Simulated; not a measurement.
A computed series for Sn: element substitutions

The reference is Sn (space group I4_1/amd, No. 141).

Space group I4₁/amd, origin choice 1 (No. 141); a = 5.833 Å, b = 5.833 Å, c = 3.158 Å, α = 90.00°, β = 90.00°, γ = 90.00°

| atom | site | symmetry | x | y | z |
|---|---|---|---|---|---|
| Sn | 4a | -4m2 | 0.0000 | 0.0000 | 0.0000 |
(The calculation used a cell of 2 atoms; values per cell refer to that cell.)

Each row replaces one element on all its sites; cell and atoms are relaxed.

Levels (PAW): PBEsol (420 eV, no spin-orbit coupling); r2SCAN (500 eV, spin-orbit coupling left out).

Pressures by level, all at the geometries relaxed with PBEsol:

```json
[
 {"case": "base", "PBEsol": "0.0 GPa", "r2SCAN": "1.5 GPa"},
 {"case": "Sn → Cd", "PBEsol": "0.0 GPa", "r2SCAN": "___"},
 {"case": "Sn → V", "PBEsol": "0.0 GPa", "r2SCAN": "___"},
 {"case": "Sn → C", "PBEsol": "0.0 GPa", "r2SCAN": "___"}
]
```

Problem. Some entries are withheld; estimate them.

Solution. 
- Sn → Cd, r2SCAN: 1.8 GPa
- Sn → V, r2SCAN: 4.0 GPa
- Sn → C, r2SCAN: 2.5 GPa

Single points use the geometry relaxed with PBEsol. Their cutoffs differ, which shifts pressures a little. Stability against distortions was not tested. As relaxed here, Cd and V are hypothetical phases, not in the database extracts checked. Starting moments died away, wholly or in part, for Sn → V; another magnetic solution may exist. All final runs are without spin polarisation. C (to Fd-3m) changed shape or symmetry markedly on relaxing and may have left the parent's structure type.
